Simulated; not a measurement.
Start of a relaxation of rock-salt PbS (0 0 1) on germanium (0 0 1) (film strained to the substrate, started from cuts of the bulks and a machine-learned relaxation; slabs Ge12 and Pb4S4, which can lie off the formulas), prepared with a machine-learned potential:

```xyz
20
Lattice="4.0729 0.0000 -0.0515 0.0000 4.0729 0.0222 -1.0521 -0.8569 30.2757" Properties=species:S:1:pos:R:3 pbc="T T T"
Ge     0.0928     0.0300     2.7672
Ge     2.1296    -0.0249     1.2668
Ge     1.9679     2.0682     5.6067
Ge    -0.0699     2.0651     4.1996
Ge    -0.1132     0.0524     8.4898
Ge     1.9115     0.0288     7.0280
Ge     1.9427     2.1192    11.3461
Ge    -0.1206     2.0875     9.9380
Ge     0.0785     0.0038    14.2086
Ge     2.0797     0.0720    12.7543
Ge     2.1797     1.6913    17.0507
Ge     0.1054     2.0095    15.6495
Pb    -0.7136     1.2325    22.9444
Pb     0.8921     3.4481    19.2680
Pb    -0.7847     1.1751    29.6525
Pb     1.4131     3.2246    25.8686
S      1.3104     3.1802    22.6994
S     -0.9435     1.2814    19.7612
S      1.2618     3.2125    29.1287
S     -0.7441     1.1843    26.3182
```

The numbers are results of PBE (plane waves to 420 eV, PAW), not measurements. No spin–orbit coupling; the runs are not spin-polarised. Its k-point mesh 6×6×1, Fermi–Dirac width 0.05 eV.

Held fixed: cell quantities a, b, gamma; free forces relaxed under 0.04 eV/Å.

Question: What does it relax into, and how much energy is released?

Answer: The energy falls by 1.280 eV, and the end has space group P1.

```xyz
20
Lattice="4.0730 -0.0011 0.0455 0.0000 4.0723 0.0738 -0.3265 -0.4754 30.5917" Properties=species:S:1:pos:R:3 pbc="T T T"
Ge     0.1825     0.2338     2.6360
Ge     2.2319    -0.6285     1.4403
Ge     2.1858     2.1206     5.6292
Ge     0.1654     2.2470     4.1646
Ge     0.1181     0.0478     8.4530
Ge     2.1709     0.0646     7.0286
Ge     2.1230     2.0309    11.3957
Ge     0.1029     2.0595     9.9224
Ge     0.0554    -0.0534    14.2165
Ge     2.1082    -0.0312    12.7913
Ge     2.0579     1.8956    17.1725
Ge     0.0375     1.9566    15.7050
Pb    -0.0415     1.7607    23.0989
Pb     2.0397     3.8663    19.6245
Pb    -0.1116     1.6388    29.6794
Pb     1.9600     3.7230    26.4663
S      1.9860     3.7837    23.6824
S     -0.0043     1.8195    20.3518
S      1.9246     3.7538    29.8391
S     -0.0811     1.6965    26.9190
```
